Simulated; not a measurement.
Take PbTiO3 (space group P4mm, No. 99; a = 3.860 Å, c = 4.260 Å) as the base.

It is then changed as follows: cell and atoms relaxed at a pressure of 9 GPa.

Levels (PAW): PBEsol (420 eV, no spin-orbit coupling); r2SCAN (500 eV, no SOC); HSE06 (420 eV, scalar-relativistic without spin-orbit coupling).

At the geometry relaxed with PBEsol, these levels gave the following band gaps, in shuffled order: (a) 1.87 eV, (b) 2.69 eV, (c) 1.53 eV.

Task: Match each gap to its level.

Result: (a) r2SCAN; (b) HSE06; (c) PBEsol.

Single points use the geometry relaxed with PBEsol. The hybrid gap comes from the SCF mesh plus the semilocal run's edge points and a few special points and is an upper bound. With Pb present, leaving out spin-orbit coupling can change the band edges. Load acts through the strain it causes; cell and atoms are relaxed under it. Stability against distortions was not tested. Competing high-pressure phases were not computed. All final runs are without spin polarisation.
